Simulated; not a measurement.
**Zr₂Si (I4/mcm, No. 140, 6 atoms in the cell; start mp-1278): properties by level of theory**

| level (code) | equilibrium lattice constant a (Å) | lattice parameter c (Å) |
|---|---|---|
| PBEsol | 6.552 | 5.269 |
| r²SCAN-D4 | 6.617 | 5.288 |
| r²SCAN+rVV10 | 6.614 | 5.285 |

Caveats: the relaxation could not lower the start's symmetry, so the cell can be a saddle point above a distorted one (PBEsol, r²SCAN-D4, r²SCAN+rVV10). The program's density-functional and Hartree–Fock values are scalar-relativistic unless marked +SOC, with PAW data made under PBE.

A start named mp-… is a Materials Project structure, which need not be a measured phase.

The program is an electronic-structure code.
